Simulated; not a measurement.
Start from a 12-atom supercell of Ir in the fcc (Cu type) structure (space group Fm-3m, No. 225) at its relaxed geometry.

```yaml
crystal:
  lattice:
    - [0.00000, 3.84442, 3.84442]
    - [3.84442, -3.84442, 3.84442]
    - [3.84442, 3.84442, 0.00000]
  atoms:
    - { symbol: Ir, position: [0.00000, 0.00000, 0.00000] }
    - { symbol: Ir, position: [0.00000, 0.00000, 0.50000] }
    - { symbol: Ir, position: [0.16667, 0.33333, 0.16667] }
    - { symbol: Ir, position: [0.16667, 0.33333, 0.66667] }
    - { symbol: Ir, position: [0.33333, 0.66667, 0.33333] }
    - { symbol: Ir, position: [0.33333, 0.66667, 0.83333] }
    - { symbol: Ir, position: [0.50000, 0.00000, 0.00000] }
    - { symbol: Ir, position: [0.50000, 0.00000, 0.50000] }
    - { symbol: Ir, position: [0.66667, 0.33333, 0.16667] }
    - { symbol: Ir, position: [0.66667, 0.33333, 0.66667] }
    - { symbol: Ir, position: [0.83333, 0.66667, 0.33333] }
    - { symbol: Ir, position: [0.83333, 0.66667, 0.83333] }
```

Computed with r2SCAN (PAW, scalar-relativistic without spin-orbit coupling).

Before the change:

Pressure: 0.1 GPa

One thing is altered: one Li atom is added in an open site, starting 1.92 Å from the nearest host atom, atoms relaxed at fixed cell, starting from a slightly rattled geometry.

Problem. Estimate the effect on the pressure and largest displacement of a host atom from its site in the perfect cell.

Solution. The pressure rises by 21.37 GPa, from 0.1 GPa to 21.4 GPa; the largest displacement of a host atom from its site in the perfect cell amounts to 0.14 Å.

In so small a cell the defect repeats every few ångströms: this is an ordered compound, not a dilute defect. The final runs are not spin-polarised. The defect cell is not spin-polarised.
